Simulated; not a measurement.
Structure of amorphous Nb18O40 (periodic cell):

```yaml
crystal:
  lattice:
    - [9.46933, 0.00000, 0.00000]
    - [0.00000, 9.46933, 0.00000]
    - [0.00000, 0.00000, 9.46933]
  atoms:
    - { symbol: Nb, position: [0.00168, 0.92306, 0.07212] }
    - { symbol: Nb, position: [0.97607, 0.21816, 0.57428] }
    - { symbol: Nb, position: [0.94580, 0.22127, 0.17739] }
    - { symbol: Nb, position: [0.18957, 0.45208, 0.07903] }
    - { symbol: Nb, position: [0.93655, 0.60294, 0.87754] }
    - { symbol: Nb, position: [0.83990, 0.60662, 0.54656] }
    - { symbol: Nb, position: [0.17461, 0.81202, 0.53644] }
    - { symbol: Nb, position: [0.33883, 0.14672, 0.07805] }
    - { symbol: Nb, position: [0.41215, 0.51985, 0.64307] }
    - { symbol: Nb, position: [0.60504, 0.15134, 0.20438] }
    - { symbol: Nb, position: [0.86583, 0.92897, 0.35025] }
    - { symbol: Nb, position: [0.36748, 0.80046, 0.17949] }
    - { symbol: Nb, position: [0.63567, 0.01384, 0.58988] }
    - { symbol: Nb, position: [0.60249, 0.36980, 0.99085] }
    - { symbol: Nb, position: [0.60314, 0.72649, 0.86881] }
    - { symbol: Nb, position: [0.55356, 0.50787, 0.35429] }
    - { symbol: Nb, position: [0.26514, 0.15356, 0.68838] }
    - { symbol: Nb, position: [0.82027, 0.57264, 0.14372] }
    - { symbol: O, position: [0.75508, 0.72787, 0.99715] }
    - { symbol: O, position: [0.25046, 0.62739, 0.13630] }
    - { symbol: O, position: [0.44690, 0.00374, 0.19222] }
    - { symbol: O, position: [0.91903, 0.16339, 0.36998] }
    - { symbol: O, position: [0.50136, 0.70513, 0.28702] }
    - { symbol: O, position: [0.79464, 0.11297, 0.64133] }
    - { symbol: O, position: [0.79855, 0.46533, 0.94670] }
    - { symbol: O, position: [0.10384, 0.48344, 0.90128] }
    - { symbol: O, position: [0.77412, 0.79712, 0.48529] }
    - { symbol: O, position: [0.81069, 0.01714, 0.16035] }
    - { symbol: O, position: [0.26074, 0.95743, 0.64333] }
    - { symbol: O, position: [0.48201, 0.12483, 0.60969] }
    - { symbol: O, position: [0.37579, 0.36706, 0.04075] }
    - { symbol: O, position: [0.17675, 0.24824, 0.16777] }
    - { symbol: O, position: [0.91652, 0.76835, 0.21453] }
    - { symbol: O, position: [0.66521, 0.02285, 0.38631] }
    - { symbol: O, position: [0.01897, 0.94163, 0.48774] }
    - { symbol: O, position: [0.46243, 0.78594, 0.99320] }
    - { symbol: O, position: [0.31450, 0.12118, 0.88175] }
    - { symbol: O, position: [0.90906, 0.40012, 0.59134] }
    - { symbol: O, position: [0.60551, 0.53783, 0.55723] }
    - { symbol: O, position: [0.52446, 0.53529, 0.83674] }
    - { symbol: O, position: [0.75889, 0.28631, 0.12660] }
    - { symbol: O, position: [0.78187, 0.65698, 0.73585] }
    - { symbol: O, position: [0.29635, 0.67589, 0.65844] }
    - { symbol: O, position: [0.20040, 0.94451, 0.11166] }
    - { symbol: O, position: [0.55894, 0.30862, 0.32879] }
    - { symbol: O, position: [0.56587, 0.17040, 0.98700] }
    - { symbol: O, position: [0.61123, 0.51640, 0.14018] }
    - { symbol: O, position: [0.06452, 0.16272, 0.74481] }
    - { symbol: O, position: [0.37268, 0.49298, 0.44216] }
    - { symbol: O, position: [0.26180, 0.81442, 0.37028] }
    - { symbol: O, position: [0.16694, 0.22301, 0.51215] }
    - { symbol: O, position: [0.99499, 0.11471, 0.01147] }
    - { symbol: O, position: [0.02923, 0.66282, 0.53680] }
    - { symbol: O, position: [0.77584, 0.53974, 0.35563] }
    - { symbol: O, position: [0.59367, 0.86873, 0.72803] }
    - { symbol: O, position: [0.33481, 0.35395, 0.70544] }
    - { symbol: O, position: [0.99114, 0.43485, 0.17507] }
    - { symbol: O, position: [0.02229, 0.77649, 0.92709] }
```

Level of theory: PBE, scalar-relativistic without spin-orbit coupling (plane waves to 420 eV, PAW). Neutral PBE cell, which sets geometry, pressure and energy: sampling: a 2×2×2 Γ-centred mesh; Fermi-Dirac width 0.01 eV; collinear spin, started from moments on atoms. The usual formal charges leave 10 electrons over, so the level spacing at the Fermi energy parts defect or band states and needn't be the band gap. In the spin-polarised cell the level spacing at the Fermi energy can part levels of unlike spin.

It comes from a melt-quench run on a machine-learned potential (CHGNet), relaxed afterwards by DFT. O atoms were pushed apart under 1.9 Å during the dynamics, to hinder bonds among them. The hot cell started wider than the set density and was brought back towards it in steps. It is the lowest in DFT energy of 2 quenches. It is a model cell: composition and starting density were chosen by hand, and all elements were melted together. No dispersion term was used. Its density started from a set value of 4.52 and ended at 4.52 g/cm³. Cooling (nominally 260 K/ps over its main leg) ran many orders faster than in experiment, which tends to leave more defects and strain. One small periodic cell is one sample of the glass; other quenches scatter about these values. The volume was held where the preparation left it.

Problem. Give the pressure, the energy against reference phases and the spacing of the highest filled and lowest empty levels.

Solution. 
Pressure on a 2×2×2 Γ-centred mesh: -0.51 GPa
Largest force and stress component on that mesh (the relaxation ran on the zone centre alone): 0.34 eV/Å and 1.8 GPa
Energy relative to Nb2O5 (C2/m) + NbO (Pm-3m) (NbO2, a stable oxide between these two in composition, is not among the references, so this is not the energy above the full convex hull): 13.2 kJ/mol of atoms
Level spacing at the Fermi energy on a 2×2×2 Γ-centred mesh (PBE): within the smearing (under twice its width)
Net moment: 1.90 μB

Problem. At PBE and the zone centre, how localised are the states just below and above the Fermi level (participation number: the atoms over which a state spreads)?

Solution. The highest filled state is spread over 10.6 atoms' worth, largest on Nb18, with weights by element (charge in smoothed Voronoi cells) Nb 0.69, O 0.31. The lowest empty state is spread over 17.8 atoms' worth, largest on Nb18, with weights by element (charge in smoothed Voronoi cells) Nb 0.71, O 0.29.

The spare electrons fill defect levels or the bottom of the conduction band, and the levels at the Fermi energy are partly filled.

Bonds are counted up to Nb-Nb 3.12 Å, Nb-O 2.50 Å, O-O 1.58 Å. Two cations that share two anions don't count as bonded, nor two that share one unless they lie closer than Nb-Nb 3.04 Å.

A PBE run started with 1 μB on atoms that lack a bond or may hold spare charge kept moments and lay lower, so the cell was relaxed again with them.
